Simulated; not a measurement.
## Response to strain in LiF

The reference is LiF in the rock salt structure (space group Fm-3m, No. 225; a = 4.008 Å). Axes: x, y, z lie along the cube axes.

Strains are applied to the cell and any free atomic positions relax; under biaxial strain the out-of-plane vector relaxes too.

Calculations: PBEsol, no spin-orbit coupling.

Candidates:
(a) biaxial strain −3.00 %, plane normal [001], relaxed out of plane
(b) biaxial strain +1.00 %, plane normal [001], relaxed out of plane
(c) biaxial strain +0.50 %, plane normal [001], relaxed out of plane
(d) biaxial strain +2.50 %, plane normal [001], relaxed out of plane

Notes on the quantities. in-plane stress: mean in-plane stress (compression positive).

Task: Order them by in-plane stress, lowest first.

Result: (d) biaxial strain +2.50 %, plane normal [001], relaxed out of plane (-2.9 GPa), (b) biaxial strain +1.00 %, plane normal [001], relaxed out of plane (-1.3 GPa), (c) biaxial strain +0.50 %, plane normal [001], relaxed out of plane (-0.7 GPa), (a) biaxial strain −3.00 %, plane normal [001], relaxed out of plane (+5.0 GPa)

No phonon test of stability was made.
